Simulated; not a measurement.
Consider the energy change from cell B to cell A (net 1 Al taken out, other atoms rearranged, in a slab cell with nine atoms a plane). Reaction: cell B → cell A + Al (fcc). The sign is products less reactants.

Cell A: a slab of Al (fcc, Fm-3m) cut along (111), 63 atoms, hexagonal cell of 8.57 Å (63.6 Å²), symmetry P3m1 within 0.02 Å, 14.1 Å thick under 16 Å of vacuum, in-plane vectors held at the crystal's; planes from bottom to top: Al9 × 6 | TiAl8; added, foreign or displaced atoms, within the planes: Ti bound to 9 Al at 2.77–2.85 Å; spin state with PBE: run without spin, k-point mesh 5×5×1.
```xyz
63
Lattice="8.5725 0.0000 0.0000 4.2862 7.4240 0.0000 0.0000 0.0000 29.9988" Properties=species:S:1:pos:R:3 pbc="T T T"
Al    -0.0065     0.0055     7.9697
Al     2.8575     0.0000     7.9990
Al     5.7215     0.0055     7.9697
Al     1.4207     2.4776     7.9697
Al     4.2943     2.4776     7.9697
Al     7.1437     2.4747     7.9436
Al     2.8575     4.9493     7.9815
Al     5.7165     4.9409     7.9697
Al     8.5710     4.9409     7.9697
Al     1.4203     0.8298    10.3425
Al     4.2947     0.8298    10.3425
Al     7.1437     0.8335    10.3302
Al     2.8575     3.3017    10.3441
Al     5.7224     3.2952    10.3302
Al     8.5650     3.2952    10.3302
Al     4.2844     5.7732    10.3441
Al     7.1437     5.7645    10.3425
Al    10.0031     5.7732    10.3441
Al     8.5651     1.6540    12.6726
Al     2.8575     1.6554    12.6690
Al     5.7224     1.6540    12.6726
Al     9.9913     4.1187    12.6690
Al     4.2962     4.1187    12.6690
Al     7.1437     4.1159    12.6726
Al    11.4300     6.6106    12.6690
Al     5.7102     6.5963    12.6690
Al     8.5773     6.5963    12.6690
Al    -0.0002     0.0079    15.0059
Al     2.8575     0.0000    15.0021
Al     5.7152     0.0079    15.0059
Al     1.4218     2.4708    15.0059
Al     4.2932     2.4708    15.0059
Al     7.1437     2.4747    15.0245
Al     2.8575     4.9493    14.9930
Al     5.7218     4.9452    15.0059
Al     8.5657     4.9452    15.0059
Al     1.4267     0.8261    17.3490
Al     4.2883     0.8261    17.3490
Al     7.1437     0.8312    17.3567
Al     2.8575     3.2934    17.3184
Al     5.7205     3.2964    17.3567
Al     8.5670     3.2964    17.3567
Al     4.2916     5.7773    17.3184
Al     7.1437     5.7718    17.3490
Al     9.9959     5.7773    17.3184
Al     8.5532     1.6609    19.6956
Al     2.8575     1.6538    19.6758
Al     5.7343     1.6609    19.6956
Al     9.9993     4.1233    19.6236
Al     4.2882     4.1233    19.6236
Al     7.1437     4.1022    19.6956
Al    11.4300     6.6013    19.6236
Al     5.7115     6.5971    19.6758
Al     8.5760     6.5971    19.6758
Al    -0.0161     0.0049    22.0264
Al     2.8575     0.0000    22.0107
Al     5.7311     0.0049    22.0264
Al     1.4164     2.4861    22.0264
Al     4.2985     2.4861    22.0264
Ti     7.1437     2.4747    21.9382
Al     2.8575     4.9493    21.9179
Al     5.7112     4.9329    22.0264
Al     8.5763     4.9329    22.0264
```

Cell B: a slab of Al (fcc, Fm-3m) cut along (111), 64 atoms, hexagonal cell of 8.57 Å (63.6 Å²), symmetry P3m1 within 0.02 Å, 16.0 Å thick under 16 Å of vacuum, in-plane vectors held at the crystal's; planes from bottom to top: Al9 × 7 | Ti, its two faces unlike (dipole correction applied); added, foreign or displaced atoms, above the top plane: Ti bound to 3 Al at 2.59 Å; spin state with PBE: run without spin, k-point mesh 5×5×1.
```yaml
crystal:
  lattice:
    - [8.57249, 0.00000, 0.00000]
    - [4.28625, 7.42399, 0.00000]
    - [0.00000, 0.00000, 31.99443]
  atoms:
    - { symbol: Al, position: [0.99994, 0.99994, 0.24841] }
    - { symbol: Al, position: [0.33345, 0.99994, 0.24841] }
    - { symbol: Al, position: [0.66650, 0.00034, 0.24837] }
    - { symbol: Al, position: [0.99994, 0.33345, 0.24841] }
    - { symbol: Al, position: [0.33375, 0.33375, 0.24773] }
    - { symbol: Al, position: [0.66584, 0.33375, 0.24773] }
    - { symbol: Al, position: [0.00034, 0.66650, 0.24837] }
    - { symbol: Al, position: [0.33375, 0.66584, 0.24773] }
    - { symbol: Al, position: [0.66650, 0.66650, 0.24837] }
    - { symbol: Al, position: [0.11111, 0.11111, 0.32242] }
    - { symbol: Al, position: [0.44440, 0.11172, 0.32233] }
    - { symbol: Al, position: [0.77721, 0.11172, 0.32233] }
    - { symbol: Al, position: [0.11172, 0.44440, 0.32233] }
    - { symbol: Al, position: [0.44444, 0.44444, 0.32208] }
    - { symbol: Al, position: [0.77721, 0.44440, 0.32233] }
    - { symbol: Al, position: [0.11172, 0.77721, 0.32233] }
    - { symbol: Al, position: [0.44440, 0.77721, 0.32233] }
    - { symbol: Al, position: [0.77778, 0.77778, 0.32238] }
    - { symbol: Al, position: [0.88820, 0.22256, 0.39551] }
    - { symbol: Al, position: [0.22256, 0.22256, 0.39551] }
    - { symbol: Al, position: [0.55518, 0.22297, 0.39552] }
    - { symbol: Al, position: [0.88901, 0.55531, 0.39530] }
    - { symbol: Al, position: [0.22297, 0.55518, 0.39552] }
    - { symbol: Al, position: [0.55518, 0.55518, 0.39552] }
    - { symbol: Al, position: [0.88901, 0.88901, 0.39530] }
    - { symbol: Al, position: [0.22256, 0.88820, 0.39551] }
    - { symbol: Al, position: [0.55531, 0.88901, 0.39530] }
    - { symbol: Al, position: [0.99977, 0.99977, 0.46867] }
    - { symbol: Al, position: [0.33380, 0.99977, 0.46867] }
    - { symbol: Al, position: [0.66638, 0.00058, 0.46891] }
    - { symbol: Al, position: [0.99977, 0.33380, 0.46867] }
    - { symbol: Al, position: [0.33336, 0.33336, 0.46903] }
    - { symbol: Al, position: [0.66661, 0.33336, 0.46903] }
    - { symbol: Al, position: [0.00058, 0.66638, 0.46891] }
    - { symbol: Al, position: [0.33336, 0.66661, 0.46903] }
    - { symbol: Al, position: [0.66638, 0.66638, 0.46891] }
    - { symbol: Al, position: [0.11111, 0.11111, 0.54172] }
    - { symbol: Al, position: [0.44472, 0.11063, 0.54238] }
    - { symbol: Al, position: [0.77798, 0.11063, 0.54238] }
    - { symbol: Al, position: [0.11063, 0.44472, 0.54238] }
    - { symbol: Al, position: [0.44444, 0.44444, 0.54186] }
    - { symbol: Al, position: [0.77798, 0.44472, 0.54238] }
    - { symbol: Al, position: [0.11063, 0.77798, 0.54238] }
    - { symbol: Al, position: [0.44472, 0.77798, 0.54238] }
    - { symbol: Al, position: [0.77778, 0.77778, 0.54250] }
    - { symbol: Al, position: [0.88978, 0.22178, 0.61439] }
    - { symbol: Al, position: [0.22178, 0.22178, 0.61439] }
    - { symbol: Al, position: [0.55645, 0.22043, 0.61447] }
    - { symbol: Al, position: [0.88821, 0.55691, 0.61663] }
    - { symbol: Al, position: [0.22043, 0.55645, 0.61447] }
    - { symbol: Al, position: [0.55645, 0.55645, 0.61447] }
    - { symbol: Al, position: [0.88821, 0.88821, 0.61663] }
    - { symbol: Al, position: [0.22178, 0.88978, 0.61439] }
    - { symbol: Al, position: [0.55691, 0.88821, 0.61663] }
    - { symbol: Al, position: [0.00017, 0.00017, 0.68872] }
    - { symbol: Al, position: [0.33298, 0.00017, 0.68872] }
    - { symbol: Al, position: [0.66505, 0.00323, 0.69366] }
    - { symbol: Al, position: [0.00017, 0.33298, 0.68872] }
    - { symbol: Al, position: [0.32798, 0.32798, 0.68694] }
    - { symbol: Al, position: [0.67738, 0.32798, 0.68694] }
    - { symbol: Al, position: [0.00323, 0.66505, 0.69366] }
    - { symbol: Al, position: [0.32798, 0.67738, 0.68694] }
    - { symbol: Al, position: [0.66505, 0.66505, 0.69366] }
    - { symbol: Ti, position: [0.44444, 0.44444, 0.74720] }
```

Reference: Al (fcc, Fm-3m), 9 atoms in the cell, the relaxed perfect crystal repeated, atoms not moved again, k-point mesh 5×5×15 on the run's own vectors.

Plane-wave PAW calculations with the program, its default PAW set, cutoff 420 eV, 500 eV for r2SCAN. The structures are at rest with PBE, within the held lattices; other levels are single points on them. Neutral cells; Fermi-Dirac smearing of at most 0.10 eV in the solids, energies taken to zero width. The lattices are those relaxed with PBE, so at other levels the solids can be strained, which adds to the spread. Larger cells are relaxed from a start prepared with the learned potential CHGNet, on a coarser mesh till forces fall under 0.03 eV/Å, which some starts already meet. A dispersion term (D3(BJ), or D4 for r2SCAN) was computed beside these levels and is taken off wherever the name lacks it. The PAW files were made for PBE and serve at the other functionals too. Space groups of crystals are read within 0.01 Å. Static lattices, no vibrational contributions. No structure search was made; lower ones may exist. Values are for these cell sizes. Cell A has symmetry P3m1 within 0.02 Å and got no random move, so less symmetric positions, which may lie lower, weren't tried. Cell B has symmetry P3m1 within 0.02 Å and got no random move, so less symmetric positions, which may lie lower, weren't tried.

**Question.** What is the computed value (r2SCAN)?

**Answer.** -3.23 eV, for cell B → cell A + Al (fcc).

**Question.** List the value at the remaining levels and say how far they part.

**Answer.** 
```json
[
 {"Level": "PBE", "value (eV)": "-2.91", "less r2SCAN": "0.32"}
]
```

The levels shown span 0.32 eV, from r2SCAN (-3.23) to PBE (-2.91).
